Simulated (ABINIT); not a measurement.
# ABINIT on LaPd (Cm, 4 atoms in the cell)

A self-consistent loop that failed, and attempts to fix it. Method: DFT, LDA (PW92), plane waves, PAW (JTH v2.0 LDA PAW).

Input as run:

```
# LaPd, JTH v2.0 LDA PAW
pp_dirpath "./"
pseudos "La.LDA_PW-JTH.xml, Pd.LDA_PW-JTH.xml"
acell 11.0518807415 11.0518807415 8.7765778728
rprim
         0.3397484502   -0.9405163425    0.0000000000
         0.3397484502    0.9405163425    0.0000000000
         0.0000000000    0.0000000000    1.0000000000
natom 4
ntypat 2
znucl 57 46
typat 1 1 2 2
xred
         0.8648200000    0.1351800000    0.7607660000
         0.1351800000    0.8648200000    0.2500000000
         0.5872100000    0.4127900000    0.7500000000
         0.4127900000    0.5872100000    0.2500000000
ecut 707 eV
pawecutdg 1415 eV
pawxcdev 0
ixc 7
occopt 7
tsmear 0.00367493
nband 37
kptopt 1
ngkpt 3 3 3
nshiftk 1
shiftk 0 0 0
nstep 50
tolvrs 1.0e-11
prtwf 0
prtden 0
```

The program printed (abridged):

```
--- !BeginCycle
solver: {iscf: 17, nstep: 50, nline: 4, wfoptalg: 10, }
tolerances: {tolvrs: 1.00E-11, }
...

     iter   Etot(hartree)      deltaE(h)  residm     nres2
 ETOT  1  -300.24523357524    -3.002E+02 7.026E+01 7.886E+03
 ETOT  2  -347.08751593724    -4.684E+01 6.330E-01 4.543E+03
 ETOT  3  -328.02596877361     1.906E+01 1.986E+00 1.776E+03
 ETOT  4  -325.63459181233     2.391E+00 9.208E-02 8.142E+02
 ETOT  5  -325.40595454903     2.286E-01 1.617E-01 6.972E+02
   [... 41 lines left out ...]
 ETOT 47  -322.63253873479    -8.527E-13 4.070E-06 1.319E-09
 ETOT 48  -322.63253873479     2.558E-12 2.706E-06 6.884E-10
 ETOT 49  -322.63253873479     5.116E-13 3.534E-06 2.607E-10
 ETOT 50  -322.63253873479    -4.547E-13 2.311E-06 2.629E-11

 Cartesian components of stress tensor (hartree/bohr^3)
  sigma(1 1)=  1.72038219E-04  sigma(3 2)= -6.38814438E-06
  sigma(2 2)=  1.42465209E-04  sigma(3 1)=  0.00000000E+00
  sigma(3 3)=  1.47435979E-04  sigma(2 1)=  0.00000000E+00
 scprqt:  WARNING -
  nstep=   50 was not enough SCF cycles to converge;
  density residual=  2.629E-11 exceeds tolvrs=  1.000E-11

 ----iterations are completed or convergence reached----

 reduced coordinates (array xred) for    4 atoms
       0.864820000000      0.135180000000      0.760766000000
       0.135180000000      0.864820000000      0.250000000000
       0.587210000000      0.412790000000      0.750000000000
   [... lines left out ...]
              =  5.848403400457  5.848403400457  4.644364979701 angstroms
 Fermi (or HOMO) energy (hartree) =   0.24418   Average Vxc (hartree)=  -0.40501
 Eigenvalues (hartree) for nkpt=  10  k points:
 prteigrs : prtvol=0 or 1, do not print more k-points.

--- !EnergyTerms
kinetic             :  4.54635252289761E+01
hartree             :  6.44272505466414E+01
xc                  : -2.94021147401235E+01
Ewald energy        : -2.20150867140871E+02
psp_core            :  1.83968829383977E+01
local_psp           : -1.84282906967844E+02
internal            : -3.22631708365147E+02
'-kT*entropy'       : -8.29740671403750E-04
total_energy        : -3.22632538105819E+02
total_energy_eV     : -8.77927784012352E+03
...

-Cartesian components of stress tensor (GPa)         [Pressure= -4.5302E+00 GPa]
- sigma(1 1)=  5.06153829E+00  sigma(3 2)= -1.87945665E-01
- sigma(2 2)=  4.19147047E+00  sigma(3 1)=  0.00000000E+00
- sigma(3 3)=  4.33771553E+00  sigma(2 1)=  0.00000000E+00

 Calculation completed.
```

Task: Which changes of the SCF settings fix it?

Result: Several could match; of those tried, two converged, each on its own: (1) diemix: default → 0.2; (2) occopt: 7 → 3 together with tsmear: 0.00367493 Ha → 0.00734986 Ha.

| change | ending | iterations | energy (eV/atom) | net moment (μB/atom) |
|---|---|---|---|---|
| occopt: 7 → 5 | not converged | 50 | – | – |
| istwfk: default → *1; wfoptalg: default → 1; paral_kgb: default → 1 | not converged | 50 | – | – |
| rmm_diis: default → 1 | not converged | 50 | – | – |
| diemix: default → 0.2 | converged | 41 | -2194.8197 | – |
| occopt: 7 → 3; tsmear: 0.00367493 Ha → 0.00734986 Ha | converged | 48 | -2194.8755 | – |

The first run missed its threshold only narrowly: its energy was already steady and its residual still falling at step 50, so a larger nstep would be the obvious first try. The gain from 50 to 48 iterations with occopt 3 is marginal. The energies are free energies with the smearing term, so the lower value with occopt 3 comes from the broader Fermi–Dirac smearing, not from a better ground state.

The starting cell comes from a database of computed structures (which also holds hypothetical and non-ambient phases and stackings), without a prior relaxation at this level. Its lattice was rescaled by up to half a per cent. One atom was moved a little off its site on purpose.
